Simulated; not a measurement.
Given:

```
CSi
1.0
   -0.00412     2.17347     2.18117
    2.17347    -0.00412     2.18117
    2.16934     2.16934     0.00000
Si C
1 1
Direct
  0.25017   0.25017   0.24983
  0.99983   0.99983   0.00017
```

These are r2SCAN with spin-orbit coupling, rigid bands (plane waves, PAW) values and carry that method's errors. Condition of this run: uniaxial stress along [110] of 2 GPa (compression positive) (the target of the relaxation). How the cell was made: cell and atoms relaxed with r2SCAN, then loaded as said.

Question: Predict the electron conductivity mass (n e² τ/σ) at 300 K, by direction if it differs.

Answer: 0.32 (x), 0.32 (y), 0.25 (z) mₑ.

Question: Predict the hole conductivity mass (n e² τ/σ) at 300 K from the diagonal elements of σ along the cubic axes x, y and z. Is the mass the same along [110] and [1-10]?

Answer: 0.66 (x), 0.66 (y), 0.70 (z) mₑ. These diagonal values hide the main anisotropy: σ has a large positive xy element, so holes are much lighter along the loaded [110] axis than along [1-10].

Question: And the band gap?

Answer: 1.67 eV at this level; semilocal functionals usually fall short of the measured gap.

Rigid bands, one relaxation time for all states, no polarons.
